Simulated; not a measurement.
Consider the following.

End structure of a constructed model of the (111) surface of fcc Ir, a layer of Cu in place of the third plane (bottom of the slab: a bare face, its two planes held):

```xyz
6
Lattice="2.7372 0.0000 0.0000 -1.3686 2.3705 0.0000 0.0000 0.0000 27.5000" Properties=species:S:1:pos:R:3 pbc="T T T"
Ir     0.0000     1.5803     8.2167
Ir     1.3686     0.7902    10.4516
Ir     0.0000     0.0000    12.6425
Cu     0.0000     1.5803    14.7864
Ir     1.3686     0.7902    16.9270
Ir     0.0000     0.0000    19.0910
```

Model: 6-atom slab, 11.1 Å thick at the start with caps and adatoms (thin: gaps and levels are the slab's own), 16x16x1 mesh, Fermi-Dirac 0.1 eV, dipole correction, 2 atoms held, the rest relaxed; held to the start's symmetry, so lower structures may exist; no spin, no spin-orbit, no U. In PBE it lies 0.12 eV a 1x1 cell over the lowest computed structure of the same composition (a layer of Cu in place of the second plane).

**Question.** What work function of the top face does PBE give?

**Answer.** 5.54 eV
